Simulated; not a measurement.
```
GaAgS2
1.0
    5.69312     0.00000     0.00000
    0.00000     5.69312     0.00000
    2.84656    -2.84656     5.19212
Ag Ga S
2 2 4
Direct
  0.25000   0.25000   0.50000
  0.00000   0.00000   0.00000
  0.75000   0.75000   0.50000
  0.50000   0.50000   0.00000
  0.40721   0.62500   0.75000
  0.84279   0.12500   0.75000
  0.12500   0.40721   0.25000
  0.62500   0.84279   0.25000
```

No spin polarisation.

Method: PBEsol (PAW, no spin-orbit coupling). k-mesh 8×8×8 (Γ-centred); smearing 0.05 eV (Fermi–Dirac).

Q: Predict the gap character and pressure.

A: 
* **Gap character**: direct at Γ
* **Pressure (mean of the normal stresses, compression positive)**: -3.2 kbar

The cells carry an imposed strain or load. Whether these cells are dynamically stable was not tested. The cell was made from GaAgS2 in the chalcopyrite structure (space group I-42d, No. 122) by this change: biaxial strain +0.74 %, plane normal [001], relaxed out of plane.
